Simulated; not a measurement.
A computed series for HgTe: response to strain

Take HgTe in the zinc blende structure (space group F-43m, No. 216) as the base.

```
HgTe
1.0
    0.00000     3.32546     3.32546
    3.32546     0.00000     3.32546
    3.32546     3.32546     0.00000
Te Hg
1 1
Direct
  0.25000   0.25000   0.25000
  0.00000   0.00000   0.00000
```

Strains are applied to the cell and any free atomic positions relax.

The values are results of DFT with PBE, PAW potentials and a 420 eV plane-wave cutoff, no spin-orbit coupling, not measurements.

| isotropic strain (%) | pressure (GPa) |
|---|---|
| -5.95 | 10.1 |
| -4.48 | 6.7 |
| -4.07 | 5.9 |
| -1.3 | ? |
| -0.25 | 0.3 |
| 0 | 0.0 |

### Question
Fit P = P₀ − Bδ + Cδ² with δ = (1 + ε)³ − 1 to the rows shown and predict the withheld row.

### Answer
Least squares on the printed values gives P₀ = 0.0 GPa, B = 27.0 GPa, C = 195 GPa (largest residual 0.0 GPa); this predicts 1.4 GPa, and the run gives 1.5 GPa, slightly more. B is only a coefficient of this fit: the strongly compressed rows pull it below the true bulk modulus at zero strain.

A case with no gap was solved on a k-mesh chosen for an insulator, which is coarse for it. Stability against distortions was not tested. All final runs are without spin polarisation.
